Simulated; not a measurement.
The parent structure is AlP in the zinc blende structure (space group F-43m, No. 216).

```
CELL_PARAMETERS angstrom
      0.00000     2.73931     2.73931
      2.73931     0.00000     2.73931
      2.73931     2.73931     0.00000
ATOMIC_POSITIONS crystal
  P  0.25000 0.25000 0.25000
  Al 0.00000 0.00000 0.00000
```

Levels (PAW): r2SCAN (500 eV, no spin-orbit coupling); HSE06+SOC (420 eV, with spin-orbit coupling).

The geometry is relaxed with r2SCAN.

- r2SCAN band gap: 1.93 eV
- r2SCAN valence-band top at Γ: 0.00, 0.00, 0.00 eV

Problem. How does going to HSE06+SOC change the band gap and valence-band top at Γ?

Solution. The band gap increases by 0.335 eV, from 1.93 eV to 2.26 eV; the valence-band top at Γ (three highest Kramers pairs, from the VBM) goes from 0.00, 0.00, 0.00 eV to 0.00, 0.00, -0.06 eV. The threefold valence maximum splits by Δso ≈ 0.06 eV.

Single points use the geometry relaxed with r2SCAN. HSE06 gaps are upper bounds (no full band path). Differences between runs with and without spin-orbit coupling are approximate. No phonon test of stability was made.
